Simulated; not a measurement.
Terminations of the (0001) surface of hcp Ru, measured from the surface 'clean 1x1'. Atoms come from or go to: Ag: fcc Ag, Al: fcc Al, Bi: rhombohedral Bi, C: graphite, Ge: germanium, I: ½ I2(g), Nb: bcc Nb, Ru: hcp Ru, Sb: rhombohedral Sb, Se: trigonal Se, Sn: beta tin. ΔE is the energy of forming the row's surface from that one (negative: more stable at these reservoirs); the vacuum level's shift is aligned on the shared bottom. No zero-point or thermal terms. These are constructed structures in small cells; real faces may alloy, dewet or reconstruct in larger ones, and not all known structures of the face are among them. Slabs of about 11 Å, Fermi-Dirac smearing of 0.1 eV. Bottom of the slabs: a bare face, its two planes held. Relaxed from the named starts with such symmetry as they have, on meshes of like density; energies extrapolated to zero smearing; spin only where a row says so; no spin-orbit coupling, no U. Brackets mark spin-polarised runs, whose order is one that fits the cell. A dash marks a value that is undefined for that row (no clear gap, or no work function of a gapped slab) or was not read reliably on its mesh.

Method: PBE (plane waves to 420 eV, PAW).

```json
[
 {"surface": "a pseudomorphic layer of Nb in the host's stacking", "atoms added per 1x1": "+1 Nb", "ΔE per 1x1 (eV)": "0.15", "shift of the vacuum level (eV)": "-0.01", "work function (eV)": "4.97"},
 {"surface": "p(2x2) layer of I, one a cell, on the site that continues the host's stacking", "atoms added per 1x1": "+0.25 I", "ΔE per 1x1 (eV)": "-0.55", "shift of the vacuum level (eV)": "-0.88", "work function (eV)": "4.11"},
 {"surface": "(√3x√3)R30° layer of C, one a cell, on the site that continues the host's stacking", "atoms added per 1x1": "+0.333 C", "ΔE per 1x1 (eV)": "0.13", "shift of the vacuum level (eV)": "0.62", "work function (eV)": "5.60"},
 {"surface": "a pseudomorphic layer of Al in the other hollow", "atoms added per 1x1": "+1 Al", "ΔE per 1x1 (eV)": "(withheld)", "shift of the vacuum level (eV)": "-0.64", "work function (eV)": "4.35"},
 {"surface": "p(2x2) layer of Bi, one a cell, on the site that continues the host's stacking", "atoms added per 1x1": "+0.25 Bi", "ΔE per 1x1 (eV)": "(withheld)", "shift of the vacuum level (eV)": "-0.80", "work function (eV)": "4.18"},
 {"surface": "a pseudomorphic layer of Ge in the other hollow", "atoms added per 1x1": "+1 Ge", "ΔE per 1x1 (eV)": "-0.60", "shift of the vacuum level (eV)": "-0.49", "work function (eV)": "4.50"},
 {"surface": "a layer of Ag in place of the third plane", "atoms added per 1x1": "+1 Ag, -1 Ru", "ΔE per 1x1 (eV)": "0.81", "shift of the vacuum level (eV)": "-0.19", "work function (eV)": "4.83"},
 {"surface": "a layer of Al in place of the third plane", "atoms added per 1x1": "+1 Al, -1 Ru", "ΔE per 1x1 (eV)": "-0.60", "shift of the vacuum level (eV)": "-0.17", "work function (eV)": "4.89"},
 {"surface": "a layer of Sn in place of the second plane", "atoms added per 1x1": "-1 Ru, +1 Sn", "ΔE per 1x1 (eV)": "(withheld)", "shift of the vacuum level (eV)": "0.30", "work function (eV)": "5.21"},
 {"surface": "(√3x√3)R30° layer of Sb, one a cell, on the site that continues the host's stacking", "atoms added per 1x1": "+0.333 Sb", "ΔE per 1x1 (eV)": "-0.53", "shift of the vacuum level (eV)": "-0.39", "work function (eV)": "4.60"},
 {"surface": "p(2x2) layer of Se, one a cell, on the site that continues the host's stacking", "atoms added per 1x1": "+0.25 Se", "ΔE per 1x1 (eV)": "-0.63", "shift of the vacuum level (eV)": "-0.17", "work function (eV)": "4.81"},
 {"surface": "(√3x√3)R30°, one Ru adatom (3 Ru–Ru bonds formed)", "atoms added per 1x1": "+0.333 Ru", "ΔE per 1x1 (eV)": "0.55", "shift of the vacuum level (eV)": "-1.35", "work function (eV)": "3.62"}
]
```

Problem. What belongs in the gaps?

Solution. 
- a pseudomorphic layer of Al in the other hollow, ΔE per 1x1 (eV): -0.84
- p(2x2) layer of Bi, one a cell, on the site that continues the host's stacking, ΔE per 1x1 (eV): -0.38
- a layer of Sn in place of the second plane, ΔE per 1x1 (eV): 1.95
